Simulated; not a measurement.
## Response to strain in LiCl

Consider LiCl in the rock salt structure (space group Fm-3m, No. 225).

```
LiCl
1.0
    0.00000     2.55614     2.55614
    2.55614     0.00000     2.55614
    2.55614     2.55614     0.00000
Cl Li
1 1
Cartesian
  0.00000   0.00000   0.00000
  2.55614   2.55614   2.55614
```

Cartesian axes are those of the cell as printed.

Strains are applied to the cell and any free atomic positions relax; under biaxial strain the out-of-plane vector relaxes too; under stress the whole cell relaxes.

The values are results of r2SCAN (plane waves to 500 eV, PAW, no SOC), not measurements.

Notes on the quantities. energy relative to the base: free energy F.

```json
[
 {"case": "base", "energy relative to the base": "0 meV/atom", "shortest interatomic distance": "2.556 Å", "space group": "Fm-3m (No. 225)", "band gap": "7.29 eV"},
 {"case": "biaxial strain −4.57 %, plane normal [110], relaxed out of plane", "energy relative to the base": "(withheld)", "shortest interatomic distance": "(withheld)", "space group": "Immm (No. 71)", "band gap": "(withheld)"},
 {"case": "biaxial strain +3.88 %, plane normal [110], relaxed out of plane", "energy relative to the base": "+11 meV/atom", "shortest interatomic distance": "2.585 Å", "space group": "Immm (No. 71)", "band gap": "6.75 eV"},
 {"case": "isotropic strain +5.86 %", "energy relative to the base": "+46 meV/atom", "shortest interatomic distance": "2.706 Å", "space group": "Fm-3m (No. 225)", "band gap": "6.34 eV"},
 {"case": "uniaxial strain ε_xx = −4.98 %", "energy relative to the base": "+9.7 meV/atom", "shortest interatomic distance": "2.429 Å", "space group": "I4/mmm (No. 139)", "band gap": "7.53 eV"},
 {"case": "uniaxial strain ε_xx = −0.80 %", "energy relative to the base": "+0.2 meV/atom", "shortest interatomic distance": "2.536 Å", "space group": "I4/mmm (No. 139)", "band gap": "7.33 eV"},
 {"case": "uniaxial strain ε_xx = +3.76 %", "energy relative to the base": "+3.8 meV/atom", "shortest interatomic distance": "2.556 Å", "space group": "I4/mmm (No. 139)", "band gap": "7.01 eV"},
 {"case": "uniaxial strain ε_zz = −2.49 %", "energy relative to the base": "+2.2 meV/atom", "shortest interatomic distance": "2.492 Å", "space group": "I4/mmm (No. 139)", "band gap": "7.43 eV"},
 {"case": "uniaxial stress, 8 GPa compression along z", "energy relative to the base": "+35 meV/atom", "shortest interatomic distance": "2.314 Å", "space group": "I4/mmm (No. 139)", "band gap": "7.33 eV"},
 {"case": "uniaxial stress, 2 GPa tension along x", "energy relative to the base": "+6.5 meV/atom", "shortest interatomic distance": "2.523 Å", "space group": "I4/mmm (No. 139)", "band gap": "7.02 eV"}
]
```

**Question.** Some entries are withheld; estimate them.

**Answer.** 
- biaxial strain −4.57 %, plane normal [110], relaxed out of plane, energy relative to the base: +19 meV/atom
- biaxial strain −4.57 %, plane normal [110], relaxed out of plane, shortest interatomic distance: 2.439 Å
- biaxial strain −4.57 %, plane normal [110], relaxed out of plane, band gap: 7.04 eV

A biaxial case was relaxed in a doubled cell and then solved in the primitive one. Beyond what the load breaks, stability against distortions was not tested.

The program is a quantum-chemistry and plane-wave code.
